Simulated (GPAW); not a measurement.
GPAW run on MoSi₂ (I4mm, 3 atoms in the cell): self-consistent single point.

Computed with PBE, GPAW PAW datasets PBE (gpaw-data 1.0.1) (plane waves; GPAW).

```
MoSi2
1.0
   -1.59698     1.59698     3.90537
    1.59698    -1.59698     3.90537
    1.59698     1.59698    -3.90537
Si Mo
2 1
Cartesian
  0.00000   0.00000   5.24415
  0.00000   0.00000   2.61660
  0.00000   0.00000   0.00000
```

Reference input (self-consistent single point, DFT PBE, plane waves, GPAW PAW datasets PBE (gpaw-data 1.0.1)): mode = pw; ecut = 600 eV; xc = PBE; kpts = 7 7 7; mesh shift (steps) = 0 0 0; occupations.name = methfessel-paxton; occupations.width = 0.1 eV; occupations.order = 0; nbands = -7; convergence.density = 1e-05 e/electron; symmetry.symmorphic = false; symmetry.tolerance = 0.0005. This run's input differs from it in these lines:

```diff
@@ -15,4 +15,4 @@
             xc='PBE',
-            kpts=(7, 7, 7),
-            occupations={'name': 'methfessel-paxton', 'width': 0.1, 'order': 0},
+            kpts=(13, 13, 13),
+            occupations={'name': 'methfessel-paxton', 'width': 0.3, 'order': 0},
             nbands=-7,
```

Output (repeated stretches shortened):

```
     iter     time        total  log10-change:
                         energy   eigst   dens
iter:   1 --:--:--   -24.437883
iter:   2 --:--:--   -24.232244   -0.63  -1.11
iter:   3 --:--:--   -23.580386   -1.21  -1.14
iter:   4 --:--:--   -23.584279   -2.54  -1.28
iter:   5 --:--:--   -23.509351   -1.60  -1.34
iter:   6 --:--:--   -23.498021   -3.20  -2.04
iter:   7 --:--:--   -23.491692   -3.26  -2.27
iter:   8 --:--:--   -23.494750c  -3.91  -2.66
iter:   9 --:--:--   -23.491293c  -3.56  -2.56
iter:  10 --:--:--   -23.491290c  -4.68  -3.25
iter:  11 --:--:--   -23.491282c  -6.38  -3.48
iter:  12 --:--:--   -23.491272c  -5.80  -3.52
   [... 2 lines left out ...]
iter:  15 --:--:--   -23.491269c  -7.19  -4.00
iter:  16 --:--:--   -23.491269c  -6.83  -4.03
iter:  17 --:--:--   -23.491269c  -7.30  -4.29
iter:  18 --:--:--   -23.491270c  -7.34  -4.64
iter:  19 --:--:--   -23.491270c  -8.93c -4.90
iter:  20 --:--:--   -23.491270c  -8.71c -4.98
iter:  21 --:--:--   -23.491270c  -9.78c -5.12c
Converged after 21 iterations.

Dipole moment: (-0.000000, -0.000000, 0.159743) |e|*Ang

Energy contributions relative to reference atoms: (reference = -125906.761132)

Kinetic:         +3.404965
Potential:       -3.508818
External:        +0.000000
XC:             -23.078450
Entropy (-ST):   -0.014756
Local:           -0.301588
SIC:             +0.000000
--------------------------
Free energy:    -23.498648
Extrapolated:   -23.491270

Showing only first 2 kpts
 Kpt  Band  Eigenvalues  Occupancy
  0     9      9.55714    2.00000
  0    10     12.69007    0.03984
  0    11     15.30751    0.00000
  0    12     15.34985    0.00000

  1     9     10.21459    2.00000
  1    10     12.04123    1.68427
  1    11     14.85832    0.00000
  1    12     15.64996    0.00000

Fermi level: 12.25406

No gap
No difference between direct/indirect transitions
Energy (eV): -23.49127

Forces in eV/Ang:
  0 Si    0.00000    0.00000   -0.60868
  1 Si    0.00000    0.00000    0.25014
  2 Mo    0.00000    0.00000    0.35838

Stress tensor:
    -0.029961    -0.000000     0.000000
    -0.000000    -0.029961    -0.000000
     0.000000    -0.000000    -0.037917
Stress (GPa, Voigt): [-4.8004 -4.8004 -6.075  -0.      0.     -0.    ]
```

The run converged in 21 iterations. GPAW prints stress with tension positive. Against the reference run the free energy goes down by 1.2 meV/atom, the pressure hardly changes (5.16 to 5.23 GPa) and the largest force goes from 0.638 to 0.609 eV/Å.

The starting cell has typed, rounded lattice constants, without a prior relaxation at this level. Its lattice was rescaled by up to half a per cent. One atom was moved a little off its site on purpose. Spin polarisation is off. With a pressure of about 5 GPa the cell is away from its equilibrium volume at this level.

Cost on one core of a shared machine: roughly 2 min.
